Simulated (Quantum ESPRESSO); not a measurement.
## σxx against uniaxial strain in rock-salt SrO (space group 225): C11 (Quantum ESPRESSO, PBE)

```
SrO
1.0
    0.00000     2.59837     2.59837
    2.55940     0.00000     2.59837
    2.55940     2.59837     0.00000
Sr O
1 1
Direct
  0.00000   0.00000   0.00000
  0.50000   0.50000   0.50000
```

Method of the run: PBE, PSlibrary PAW (PBE) pseudopotentials (plane waves; Quantum ESPRESSO). Settings: ecutwfc = 72 Ry; ecutrho = 504 Ry; occupations = smearing; smearing = fermi-dirac; degauss = 0.000734986 Ry; potentials = {Sr: Sr.pbe-spn-kjpaw_psl.1.0.0.UPF, O: O.pbe-n-kjpaw_psl.0.1.UPF}; K_POINTS = automatic 12 12 12 0 0 0; conv_thr = 1e-10 Ry; mixing_beta = 0.4. The cell above is the first row's. The rows stretch one cube axis (x) by the strain ε and hold the other two. Stress is positive in tension. In all rows fractional positions and the k mesh are held.

```
ε (%)  σxx (GPa)
-----  ---------
-1.5           ?
-1.0       -1.59
-0.5       -0.71
0.0         0.12
0.5         0.90
1.0         1.62
1.5         2.30
2.0         2.93
```

Question: Fit σxx against ε with a parabola, and predict the withheld value at ε = -1.5.

Answer: Least squares gives σxx = 0.119 + 1.6067·ε - 0.1010·ε². Residuals (row less fit): -0.001, 0.000, 0.001, 0.003, -0.005, -0.002, 0.002; standard error 0.003 (degrees of freedom: 4). The slope at ε = 0, 1.6067 GPa per cent, gives C11 ≈ 100 × 1.6067 = 161 GPa, for the static lattice. At the withheld row, σxx = 0.119 + 1.6067 × (-1.5) - 0.1010 × (-1.5)² = -2.518 GPa. The calculation gives -2.53 GPa, 0.012 GPa below the prediction (0.2 % of the range of σxx in the table). The row lies outside the fitted rows, so this is an extrapolation. From the scatter of the fitted rows alone, a prediction at this place has a standard error of 0.006 GPa, so the miss is 2.1 times that.

Carrying the step between the two nearest rows on in a straight line would have given -2.47, off by 0.06; series whose last step already gives the withheld value aren't shown. The reference cell has the volume at which an earlier scan in this program and functional put its minimum by a fit. The runs keep the symmetry of the cell, so they don't test it for distortions. The unstrained cell stands at a pressure of -0.12 GPa, and the constants belong to that pressure. By symmetry this strain leaves no force on the atoms; the largest in the rows is 0.000 eV/Å. Cutoffs and mesh are single choices, not tested for convergence of this quantity. Series with a scatter that would blur these digits, or in which a gap closes, are not shown. Strain series were run only where this level's volume lies within 10 % of a first guess from the measured size.
